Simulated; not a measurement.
For Hg (R-3m, No. 166, 1 atom in the primitive cell; a and c are those of the hexagonal cell with 3 atoms), rVV10 (PAW) gives:

- lattice constant a: 4.154 Å
- c axis length: 5.819 Å
- cohesive energy: 0.62 eV/atom

Task: What does r²SCAN (plane waves, PAW) give for the same quantities?

Result: 
- lattice constant a: 3.945 Å (drops by 5.0 %)
- lattice parameter c: 6.000 Å (rises by 3.1 %)
- cohesive energy: 0.46 eV/atom (decreases by 0.16 eV/atom)

Changes are worked out from the printed values.

Unless a cell is named, each level is at its own relaxed cell (rVV10 28.96, r²SCAN 26.97 Å³/atom).

Levels without +SOC leave out spin–orbit coupling, which shifts energies and cells of such heavy elements.

Caveats: the relaxation could not lower the start's symmetry, so the cell can be a saddle point above a distorted one (rVV10, r²SCAN). The program's density-functional and Hartree–Fock values are scalar-relativistic unless marked +SOC, with PAW data made under PBE.
